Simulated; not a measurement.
Unnamed-code run on MnTlCl3 (P4mm, 5 atoms in the cell): self-consistent single point.

Level of theory: PBEsol, default PAW files made with PBE (plane waves; the unnamed code).

```
MnTlCl3
1.0
    5.04392     0.00000     0.00000
    0.00000     5.04392     0.00000
    0.00000     0.00000     5.04392
Mn Tl Cl
1 1 3
Direct
  0.50000   0.50000   0.50991
  0.00000   0.00000   0.00000
  0.00000   0.50000   0.50000
  0.50000   0.00000   0.50000
  0.50000   0.50000   0.00000
```
Moments meant for the start (each program seeds them in its own way; μB, in the order of the atoms Mn Tl Cl Cl Cl): 4.0 0.0 0.0 0.0 0.0.

Reference input (self-consistent single point, DFT, PBEsol, plane waves, default PAW files made with PBE): basis.ecutwfc = 420 eV; kpoints.mp_grid.grid = 5 5 5; hamiltonian.xc = pbesol; hamiltonian.pseudopotentials = {kind: paw} (the program's default PAW files); magnetization.spin_polarized = true; scf.occupations.method = fermi_dirac; scf.occupations.width = 0.01 eV. This run's input differs from it in these lines:

Unnamed-code input:
```diff
@@ -15,3 +15,3 @@
 kpoints:
-  mp_grid: { grid: [5, 5, 5] }
+  mp_grid: { grid: [9, 9, 9] }
 hamiltonian:
```

Output, abridged:

```
SCF iter   1: F=—  HF=-18353.708433 eV  |F-HF|=—  |Δ(HF+E_count)|=         —  Δρ=7.05e-2 (↑7.05e-2 ↓3.41e-2)  dr2=1.50e1  dr2_m=6.16e-1  M=4.726 μB ∫|m|=4.727 μB  β_m=0.30  ethr=3.10e-3  ⟨swp⟩=7.0  Hψ=19741  notcnv=0
Mixer restart at iter 1: flushing history
all-band conjugate gradients solve this SCF's bands
preconditioner: auto → Kerker (q_TF=auto, 2.324 Å⁻¹)
spin=Collinear: Kerker preconditioning applied to the charge; magnetization (m = ρ↑ − ρ↓) channel mixes plain (no charge-response kernel on spin).
   [... lines left out ...]
SCF iter   9: F=—  HF=-18351.617343 eV  |F-HF|=—  |Δ(HF+E_count)|=   1.61e-6  Δρ=4.79e-6 (↑4.79e-6 ↓4.76e-6)  dr2=3.73e-8  dr2_m=1.95e-8  M=5.000 μB ∫|m|=5.000 μB  β_m=0.98  ethr=1.82e-9  ⟨swp⟩=2.2  Hψ=7339  notcnv=0  defer=194
SCF iter  10: F=-18351.617343 eV  HF=-18351.617343 eV  |F-HF|=1.15e-9  |Δ(HF+E_count)|=   8.13e-8  Δρ=8.13e-7 (↑7.80e-7 ↓8.13e-7)  dr2=4.18e-9  dr2_m=1.65e-11  M=5.000 μB ∫|m|=5.000 μB  ethr=7.61e-11  ⟨swp⟩=8.6  Hψ=18752  notcnv=0
SCF 1 converged in 10 iterations: F = -18351.617343 eV  dr2 = 4.18e-9
Magnetization: 5.0000 μB (27.0000 up, 22.0000 down)
Absolute magnetization: 5.0000 μB (∫|ρ↑−ρ↓|, with the PAW one-centre terms)
Spin contamination: 0.0072 ħ² per cell (⟨S²⟩ above its minimum at these occupations)
Per-site moments (μB) at R_I (Å): [(4.32964950451662, 1.0196841523225502), (0.002661381062989677, 1.4712195564782), (0.07450152139773117, 1.0405137622491738), (0.07450152139773232, 1.0405137622491738), (0.07332103752050989, 1.0196841523225502)]
Free energy (F): -18351.617343 eV
Internal energy: -18351.617343 eV  (E = F + TS)
E sigma→0 (E₀):  -18351.617343 eV
Fermi energy:    6.145629 eV
--- Forces (eV/Å), atoms counted from 1 ---
  atom   1  Mn     0.00000000     0.00000000    -0.07649833
  atom   2  Tl     0.00000000     0.00000000     0.00878994
   [... lines left out ...]
  atom   5  Cl     0.00000000     0.00000000     0.08267863
--- Stress (GPa, compression-positive) ---
       -2.063714       0.000000      -0.000000
        0.000000      -2.063714       0.000000
       -0.000000       0.000000      -1.977547
  P = ⅓ Tr σ = -2.0350 GPa (-20.350 kbar)
  The stress holds the Pulay correction. Without it, at fixed plane waves, as pw.x and ABINIT print it: P = -2.0527 GPa
```

The run converged in 10 iterations. Against the reference run the free energy hardly moves (within 1 meV/atom), the pressure stays at -2.03 GPa, the largest force stays at 0.083 eV/Å, the gap on the mesh goes from 1.251 to 1.078 eV and the size of the net moment stays at 1.00 μB/atom.

The starting cell comes from a database of computed structures (which also holds hypothetical and non-ambient phases and stackings), without a prior relaxation at this level. Its lattice was rescaled by up to half a per cent. One atom was moved a little off its site on purpose. Spin-orbit coupling is off. With one magnetic atom in the cell only a parallel order is possible. The unnamed code's pressure includes its estimate of the finite-basis (Pulay) stress. Another mesh or the band path of this cell gives a smaller gap, so this value is not converged in the mesh.

Cost on one core of a shared machine: roughly 70 s.
